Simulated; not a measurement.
The parent structure is Cu in the fcc (Cu type) structure (space group Fm-3m, No. 225; a = 3.6299 Å; relaxed with 0.1 eV smearing). Axes: x, y, z lie along the cube axes.

Computed with an electronic-structure code, PBE, PAW, cutoff 420 eV, no spin-orbit coupling.

For the base:

The pressure is 0.0 GPa.

Modification: tensor shear ε_xy = −0.58 % (engineering shear γ = -0.0116), atoms relaxed at fixed cell.

**Question.** What does the calculation give for the energy relative to the base after the change?

**Answer.** The energy increases by 0.4 meV/atom.

**Question.** How does this affect the pressure?

**Answer.** The pressure (mean of the normal stresses, compression positive) stays 0.0 GPa.

The cells carry an imposed strain or load. Whether these cells are dynamically stable was not tested. The final runs are not spin-polarised.
